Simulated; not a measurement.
Surface energy of the (31-42) surface of hcp Mg in its 1x1 cell, outermost plane spacing 0.25 Å in the ideal cut, worked from total energies, which count from the potentials' own zero.

Calculation: r2SCAN, at the PBE geometry (plane waves to 500 eV, PAW).

Slab: 30 atoms, 10.6 Å thick at the start; k 5x5x1, smearing 0.1 eV, dipole-corrected; single point; on the structure that PBE left under its start's symmetry; no spin, no spin-orbit, no U.

```
quantity                                              value
-------------------------------------------  --------------
slab, Mg30                                   -57785.8523 eV
bulk cell, Mg2, on the slab's in-plane mesh   -3852.8112 eV
area of one face                                  62.311 Å²
```

What surface energy follows, as the mean over the slab's two faces?

the slab holds N = 15 bulk cells, so E(slab) − N·E(bulk) = 6.316 eV. Divided by 2A = 124.62 Å² this is 50.7 meV/Å², and with 1 eV/Å² = 16.02 J/m², γ = 0.81 J/m².
